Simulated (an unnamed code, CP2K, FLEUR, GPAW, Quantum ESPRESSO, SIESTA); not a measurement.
**One structure in several programs: MgCd₂ (Cmcm, 6 atoms in the cell)**

Self-consistent single point.

```
CELL_PARAMETERS angstrom
      1.64097    -8.04943     0.00000
      1.64097     8.04943     0.00000
      0.00000     0.00000     5.14202
ATOMIC_POSITIONS crystal
  Mg 0.11010 0.88990 0.25000
  Mg 0.88990 0.11010 0.75000
  Cd 0.44529 0.55471 0.25000
  Cd 0.55471 0.44529 0.75000
  Cd 0.77796 0.22204 0.25000
  Cd 0.22204 0.77796 0.75000
```

All programs got the same cell, k-point mesh and kind of occupations (in the unnamed code's words: kpoints.mp_grid.grid = 5 5 3; scf.occupations.method = fermi_dirac; scf.occupations.width = 0.0073 Ry); potentials, basis and cutoffs are each program's usual ones.

```csv
code,model,pressure (GPa),largest force (eV/Å),k-points,cutoff
unnamed code,"PBEsol, PAW files made with PBE",-3.86,0.030,18,30.9 Ry
FLEUR,"PBEsol, all-electron FLAPW (FLEUR), scalar-relativistic valence",–,0.031,18,Kmax 3.8 1/bohr
CP2K,"PBEsol, GPW, DZVP-MOLOPT-SR-GTH basis, GTH-PBE potentials (GTH_POTENTIALS)",-2.60,1.499,38,grid 1000 Ry
GPAW,"PBEsol, GPAW PAW datasets PBEsol (made by gpaw-setup)",-4.13,0.031,18,800 eV
Quantum ESPRESSO,"PBEsol, GBRV 1.5 ultrasoft (PBESOL) pseudopotentials",-4.08,0.028,18,40 Ry
SIESTA,"GGA PBEsol, numerical atomic orbitals DZP, PseudoDojo PBEsol standard norm-conserving potentials (rewritten from UPF to PSML)",-8.54,0.148,38,grid 350 Ry
```

Size of the force on each atom (eV/Å): Sizes of forces hide their directions.

```
code                Mg1    Mg2    Cd3    Cd4    Cd5    Cd6
----------------  -----  -----  -----  -----  -----  -----
unnamed           0.015  0.015  0.030  0.030  0.021  0.021
FLEUR             0.016  0.016  0.031  0.031  0.021  0.021
CP2K              1.499  1.499  0.040  0.040  0.039  0.039
GPAW              0.015  0.015  0.031  0.031  0.029  0.029
Quantum ESPRESSO  0.016  0.016  0.028  0.028  0.020  0.020
SIESTA            0.009  0.009  0.148  0.148  0.068  0.068
```

A dash marks a value that a program does not give, or that is left out as unsure.

The spread over the programs that give each value: pressure within 5.94 GPa; largest force within 1.471 eV/Å, which comes almost wholly from CP2K's outlying force on Mg.

The starting cell comes from a database of computed structures (which also holds hypothetical and non-ambient phases and stackings), without a prior relaxation at this level. Its lattice was rescaled by a random factor within 2.5 % of one. On the unnamed code's run: In the base run, with a pressure of about -4 GPa the cell is away from its equilibrium volume at this level. Without a gap this mesh is coarse (it stands for a supercell whose shortest vector is 15 Å).

Q: Why do the programs differ, and what cannot be compared?

A: Differences of this kind can come from the potentials, where these differ, and from what each basis and cutoff leave unconverged. The valence holds different numbers of electrons (unnamed code 100, FLEUR 92, CP2K 68, GPAW 68, Quantum ESPRESSO 68, SIESTA 100). The zero of total energies and Fermi levels follows the potentials and each program's conventions, so they are not compared here. CP2K and SIESTA use small atom-centred bases, whose incompleteness enters pressures, forces and empty levels differently from a plane-wave cutoff. FLEUR treats all electrons, but the usual bases taken here (sphere radii, linearisation, local orbitals, empty states) were not tested for convergence, so the values are no reference for the others. The unnamed code's pressure is given at a fixed set of plane waves, as the other plane-wave codes print theirs. The unnamed code's smearing width was typed in Ry to four decimals, so it matches the others to a few per cent. The programs reduce the same mesh by symmetry to different extents, which changes the work and not the result. In the pressure, CP2K (by 1.48) and SIESTA (by 4.46) lie more than 1 GPa from the median of the plane-wave programs. In the force vectors, CP2K (by 1.514) and SIESTA (by 0.118) lie more than 0.08 eV/Å from the median of the plane-wave programs. CP2K's 1.499 eV/Å on Mg, where all others give at most 0.016, is most likely a numerical artefact of this run and should not be read as a real force or as the usual effect of a small basis. One possible source is the integration grid, which Mg's hard semicore states strain; it was not tested here.

The shared mesh is coarse (it stands for a supercell whose shortest vector is 15 Å), so the values are not converged in it.

Left out of this page: ABINIT (failed or unconverged); Elk (not drawn, or without a comparable value).

Keys are those of the unnamed code.
